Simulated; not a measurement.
What pressure 18 GPa does to TiS2

Base system: TiS2 in the CdI2 type structure (space group P-3m1, No. 164; a = 3.4100 Å, c = 5.7407 Å; layered, stacked along the Cartesian z axis).

Modification: cell and atoms relaxed at a pressure of 18 GPa.

Level of theory: r2SCAN+rVV10, PAW, cutoff 500 eV, without spin-orbit coupling. Settings: 16×16×8 k-points, 0.05 eV Fermi–Dirac smearing.

The volume per atom shrinks by 3.98 Å³ to 15.29 Å³ and the lattice parameter a shrinks by 0.187 Å (3.410 Å → 3.223 Å). The c/a ratio shrinks by 0.102, from 1.684 to 1.582 and the shortest interatomic distance decreases by 0.073 Å, from 2.419 Å to 2.346 Å. The enthalpy H = E + PV relative to the base's energy comes out as +1.89 eV/atom and the band gap goes from 0.13 eV to zero.

Cost of the whole job for the changed cell (relaxation, final SCF and bands): about 120 core-seconds (a rough figure).

Load acts through the strain it causes; cell and atoms are relaxed under it. No phonon test of stability was made. Competing high-pressure phases were not computed. The final runs are not spin-polarised. A zero or small gap of TiS2 can be the functional's error rather than a property of the material.
